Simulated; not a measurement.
## Thickness series in AgI

The parent structure is AgI in the zinc blende structure (space group F-43m, No. 216; a = 6.628 Å). Axes: x, y, z lie along the cube axes.

Free-standing slabs (2 atom(s) a layer) normal to [110] with 15 Å of vacuum; in-plane cell held at bulk.

Level of theory: PBE, PAW, 420 eV (no SOC).

Candidates:
(a) 7 layers
(b) 2 layers
(c) 1 layer
(d) 4 layers
(e) 6 layers

Base values:

| Quantity | Value |
|---|---|
| Band gap | 1.34 eV |

### Question
Order them by band gap, lowest first.

### Answer
(a) 7 layers (1.61 eV), (e) 6 layers (1.66 eV), (d) 4 layers (1.83 eV), (b) 2 layers (2.17 eV), (c) 1 layer (2.70 eV)

Spin-orbit coupling, missing from the scalar runs, can matter with I. Whether these cells are dynamically stable was not tested.
